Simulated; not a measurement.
**LiF: strain along the normal**

LiF (rock salt, Fm-3m, 8.415 Å³/atom at rest) under an equal strain ε in the (001) plane with the normal axis free, as in a coherent film. PBE in a plane-wave DFT program (PAW, default set), 420 eV, 14×14×14 Γ-centred mesh, Fermi-Dirac smearing 0.05 eV; ions are relaxed within the symmetry of each cell.

Here s stands for strain and y for normal strain.

| strain (%) | normal strain (%) |
|---|---|
| -3.00 | ? |
| -1.50 | 1.36 |
| -1.00 | 0.89 |
| -0.50 | 0.43 |
| 0.00 | 0.00 |
| 0.50 | -0.42 |
| 1.00 | -0.83 |
| 1.50 | -1.22 |

### Question
Using a straight line, estimate the missing y at s = -3.00 from the other rows, showing the fit.

### Answer
Means: s 0, y 0.030. About the means, the sum of products is -6.0150 and the sum of squares of s is 7.0000; the slope is their ratio. Least squares gives y = 0.030 - 0.8593·s. Residuals (row less fit): 0.041, 0.001, -0.030, -0.030, -0.020, -0.001, 0.039; standard error 0.033 (degrees of freedom: 5). The slope, -0.86 ± 0.01, is the elastic response of the normal axis, −2C12/C11 for this plane. At the withheld row, y = 0.030 - 0.8593 × (-3.0) = 2.608%. The calculation gives 2.88%, 0.272% above the prediction (6.6 % of the range of y in the table). The row lies outside the fitted rows, so this is an extrapolation. From the scatter of the fitted rows alone, a prediction at this place has a standard error of 0.051%, so the miss is 5.3 times that.

One order more, fitted to all 13 runs of the series, follows each within 0.01, so the miss is the next term of a smooth law. Rows are the converged runs of the series near zero and its far end; series whose fitted rows scatter by over a few per cent of the range, as at a crossing or softening among them, aren't shown in this form. Most that stay on the fit to the last digits aren't either.
